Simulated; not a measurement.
Structure of amorphous Si39N52 on silicon (111) (periodic cell): Atoms 1 to 64 are the crystal's; the lateral cell is the crystal's, and c was relaxed.

```
CELL_PARAMETERS angstrom
      7.73575     0.00000     0.00000
      0.00000    13.39871     0.00000
      0.00000     0.00000    22.82229
ATOMIC_POSITIONS crystal
  Si 0.18840 0.11129 0.01587
  Si 0.90289 0.34862 0.05480
  Si 0.22165 0.56760 0.01727
  Si 0.99575 0.81775 0.01929
  Si 0.66338 0.08738 0.00670
  Si 0.39850 0.35324 0.00869
  Si 0.72079 0.59562 0.01788
  Si 0.44667 0.83953 0.01502
  Si 0.98373 0.98820 0.03658
  Si 0.17702 0.26961 0.05988
  Si 0.96399 0.51678 0.06025
  Si 0.23295 0.73313 0.05132
  Si 0.42635 0.00903 0.04578
  Si 0.66714 0.27331 0.01225
  Si 0.47608 0.50418 0.05507
  Si 0.71413 0.76223 0.05110
  Si 0.98368 0.00282 0.14178
  Si 0.23778 0.26309 0.15854
  Si 0.97766 0.51346 0.16382
  Si 0.23941 0.74959 0.15603
  Si 0.47928 0.01330 0.14908
  Si 0.75197 0.24490 0.13234
  Si 0.49170 0.50262 0.15908
  Si 0.72946 0.75856 0.15490
  Si 0.99021 0.16775 0.17888
  Si 0.23367 0.42842 0.19494
  Si 0.98137 0.68049 0.19395
  Si 0.23491 0.92257 0.17924
  Si 0.49911 0.18284 0.18151
  Si 0.73896 0.41262 0.19102
  Si 0.49159 0.66993 0.19379
  Si 0.73532 0.92749 0.18202
  Si 0.02745 0.18547 0.27954
  Si 0.24977 0.43124 0.29954
  Si 0.99554 0.68321 0.29790
  Si 0.24149 0.92570 0.28223
  Si 0.54847 0.19353 0.28444
  Si 0.74285 0.44161 0.29379
  Si 0.50532 0.68114 0.29866
  Si 0.76055 0.93270 0.28562
  Si 0.21955 0.08380 0.32862
  Si 0.98785 0.34470 0.31934
  Si 0.24709 0.60111 0.32943
  Si 0.01363 0.84956 0.32789
  Si 0.79052 0.10196 0.31505
  Si 0.50816 0.35181 0.33272
  Si 0.75739 0.60172 0.33931
  Si 0.50167 0.85409 0.31950
  Si 0.14778 0.07086 0.43155
  Si 0.07222 0.42795 0.44674
  Si 0.21618 0.57639 0.43067
  Si 0.09707 0.90143 0.42728
  Si 0.58044 0.07720 0.38774
  Si 0.59164 0.37334 0.43548
  Si 0.87992 0.68800 0.46994
  Si 0.56504 0.90319 0.41625
  Si 0.98070 0.19388 0.47818
  Si 0.23212 0.29269 0.47373
  Si 0.87186 0.44458 0.52237
  Si 0.35262 0.86530 0.48787
  Si 0.41448 0.14967 0.45988
  Si 0.86806 0.31145 0.41115
  Si 0.63000 0.55158 0.46832
  Si 0.82791 0.86113 0.46181
  Si 0.85410 0.93875 0.55505
  Si 0.17460 0.46364 0.80398
  Si 0.63525 0.69972 0.57976
  Si 0.05019 0.21341 0.89561
  Si 0.66424 0.11594 0.61940
  Si 0.31655 0.69556 0.50874
  Si 0.86532 0.60266 0.80409
  Si 0.52071 0.81273 0.91553
  Si 0.60540 0.97113 0.83020
  Si 0.70133 0.61332 0.91424
  Si 0.29221 0.63067 0.89655
  Si 0.16916 0.09533 0.76869
  Si 0.70677 0.83806 0.66090
  Si 0.39493 0.43133 0.70304
  Si 0.39348 0.26282 0.83456
  Si 0.23206 0.40181 0.92399
  Si 0.92552 0.62146 0.67907
  Si 0.84501 0.40287 0.86762
  Si 0.95063 0.02935 0.84977
  Si 0.88248 0.28293 0.56238
  Si 0.79313 0.89345 0.93183
  Si 0.03554 0.50295 0.59947
  Si 0.83925 0.00224 0.72066
  Si 0.53589 0.51530 0.81369
  Si 0.66789 0.31312 0.76891
  Si 0.55283 0.63616 0.71127
  Si 0.05346 0.74199 0.88620
  Si 0.26392 0.90329 0.82007
  Si 0.53331 0.26303 0.52538
  Si 0.30325 0.08724 0.88511
  Si 0.20891 0.69181 0.76963
  Si 0.96759 0.20491 0.68598
  Si 0.30377 0.64258 0.64392
  Si 0.51402 0.91812 0.58043
  Si 0.38455 0.21356 0.69641
  Si 0.64718 0.18759 0.88226
  Si 0.23251 0.35488 0.60526
  Si 0.46833 0.99723 0.70879
  Si 0.98028 0.39421 0.69569
  N  0.85245 0.30040 0.72521
  N  0.38777 0.32690 0.65921
  N  0.15272 0.78909 0.81769
  N  0.43993 0.54435 0.67078
  N  0.46587 0.87353 0.84794
  N  0.72766 0.64056 0.52307
  N  0.66153 0.01614 0.57134
  N  0.16378 0.98738 0.86840
  N  0.17932 0.42711 0.73187
  N  0.71488 0.68947 0.66243
  N  0.96726 0.05020 0.77528
  N  0.01672 0.34273 0.90968
  N  0.87793 0.14039 0.87893
  N  0.35320 0.70714 0.71253
  N  0.48693 0.23511 0.76374
  N  0.50159 0.90054 0.65943
  N  0.98230 0.82092 0.94075
  N  0.87688 0.88896 0.69100
  N  0.08982 0.62814 0.62675
  N  0.10634 0.66077 0.48037
  N  0.64292 0.18702 0.95703
  N  0.77620 0.60857 0.41707
  N  0.22662 0.53142 0.93958
  N  0.84133 0.10499 0.66811
  N  0.29769 0.98869 0.75924
  N  0.63946 0.99765 0.75705
  N  0.50286 0.68001 0.90528
  N  0.30303 0.57897 0.81715
  N  0.72849 0.30442 0.84134
  N  0.54992 0.42535 0.75892
  N  0.41328 0.59690 0.46911
  N  0.20351 0.15253 0.94144
  N  0.17275 0.17570 0.71098
  N  0.67965 0.23281 0.58386
  N  0.32837 0.31146 0.54449
  N  0.80567 0.99116 0.98557
  N  0.87129 0.66807 0.86948
  N  0.95767 0.48213 0.81977
  N  0.52180 0.07125 0.87043
  N  0.66726 0.49782 0.87659
  N  0.47614 0.10836 0.66408
  N  0.69018 0.82569 0.58319
  N  0.02438 0.29748 0.63094
  N  0.71236 0.17513 0.06284
  N  0.65321 0.61055 0.77639
  N  0.00284 0.64780 0.74869
  N  0.30424 0.38768 0.84916
  N  0.40981 0.68368 0.58214
  N  0.88797 0.49556 0.66427
  N  0.21033 0.17688 0.83264
  N  0.80215 0.93914 0.86073
  N  0.43855 0.10672 0.32882
```

Method: PBE, scalar-relativistic without spin-orbit coupling (plane waves to 420 eV, PAW).

The film was packed at random, melted and quenched on the CHGNet potential while the crystal's atoms were held, annealed with the faces free, and all was then relaxed with DFT. N atoms were pushed apart under 1.9 Å during the dynamics, to hinder bonds among them. The hot cell started wider than the set density and was brought back towards it in steps. It is the lowest in DFT energy of 8 quenches. It is a model cell: composition and starting density were chosen by hand. No dispersion term was used.

Neighbours within Si-Si 2.60 Å, Si-N 2.18 Å, N-N 1.70 Å count as bonded. Two cations that share two anions don't count as bonded, nor two that share one unless they lie closer than Si-Si 2.38 Å.

Q: Which bonds join crystal and film, and how many per nm² of interface (two interfaces a cell)?

A: Si-N: 23 (11.1 per nm²), Si-Si: 11 (5.3 per nm²).

Q: Give the coordination and bond lengths of the film's atoms.

A: 
| Item | Value |
|---|---|
| Mean coordination of Si by anions | 3.51 (5 with 2, 9 with 3, 25 with 4); 19 close contacts or bonds to cations besides |
| Mean coordination of N | 3.08 (1 with 2, 46 with 3, 5 with 4) |
| Mean Si-N bond | 1.784 Å (spread 0.074 Å) |
| Mean Si-Si bond | 2.414 Å (spread 0.073 Å) |
| Bond angle at Si | mean 108.7°, spread 12.0° |
| Bond angle at N | mean 115.6°, spread 14.1° |
